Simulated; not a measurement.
Consider Li vacancy in bcc Li, neutral cell. Method: PBE, PAW (plane waves to 420 eV).

Cell of 54 host sites held at the relaxed PBE lattice; a 3×3×3 k-point mesh shifted by half a step; Fermi-Dirac width 0.10 eV, spin-restricted; finite-size errors left in. No zero-point or tunnelling terms. Forms of the defect that were not tried may lie lower.

Barriers: from the bands on the 3×3×3 mesh. For the route below, single points on a 5×5×5 k-point mesh shifted by half a step, at the band's geometries, give 0.055 eV.

The lowest of the routes run: one Li atom jumps into the vacancy from a nearby Li site; the atom moves 2.60 Å along (-0.44, -0.44, -0.44) of the unit cell; the moving atom starts with neighbours 3 Li at 3.00, 3 Li at 3.01, Li at 3.08, 3 Li at 3.23, 2 Li at 3.54, Li at 3.55 Å and ends with 3 Li at 2.99, 3 Li at 3.01, Li at 3.09, 2 Li at 3.22, Li at 3.23, Li at 3.54, Li at 3.55, Li at 3.56 Å. Its barrier is 0.060 eV. The saddle point's order was not checked, and it lies on a symmetry element of the cell, where a band can be held. The defect has 8 equivalent sites to jump to, 2.98 Å away. Attempt frequency: take 10 THz as a typical guess.

**Question.** Estimate the defect's diffusion coefficient at 300 K, how far it wanders in 1 min, and how much an error of 0.1 eV in the barrier would matter.

**Answer.** kT = 0.0259 eV, so each jump happens at Γ = ν exp(−E/kT) = 1.0e13 × exp(−2.32) ≈ 9.8e+11 s⁻¹. For uncorrelated jumps in a cubic host D = z λ² Γ / 6 = 8 × (2.98e-8 cm)² × 9.8e+11 / 6 ≈ 1.2e-03 cm²/s. The root-mean-square distance is √(6Dt) ≈ 0.7 cm. A barrier 0.1 eV higher would cut D by a factor exp(0.1/kT) ≈ 48, and the distance by its square root. An error of 0.1 eV the other way would leave no barrier at all, and the formula would no longer hold. This is the isolated defect's own diffusivity; trapping, its concentration and zero-point motion are left out.
